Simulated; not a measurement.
## A computed series for MgS: response to strain

Start from MgS in the rock salt structure (space group Fm-3m, No. 225; a = 5.230 Å). Axes: x, y, z lie along the cube axes.

Strains are applied to the cell and any free atomic positions relax; under biaxial strain the out-of-plane vector relaxes too.

Level of theory: PBE/PAW, no SOC.

Notes on the quantities. energy relative to the base: free energy F.

| biaxial strain, plane normal [111], relaxed out of plane (%) | energy relative to the base (meV/atom) |
|---|---|
| 0 | 0.0 |
| 0.42 | ? |
| 0.83 | 1.2 |
| 1.25 | 2.8 |
| 1.67 | 4.9 |
| 2.08 | 7.6 |
| 2.5 | 10.8 |

Fit ΔE = Aε² + Bε³ (ε in %) to the rows shown and predict the withheld row.

Least squares on the printed values gives A = 1.83 and B = -0.042 meV/atom (largest residual 0.0 meV/atom); this predicts 0.3 meV/atom, and the run gives 0.3 meV/atom, in agreement.

Stability against distortions was not tested.
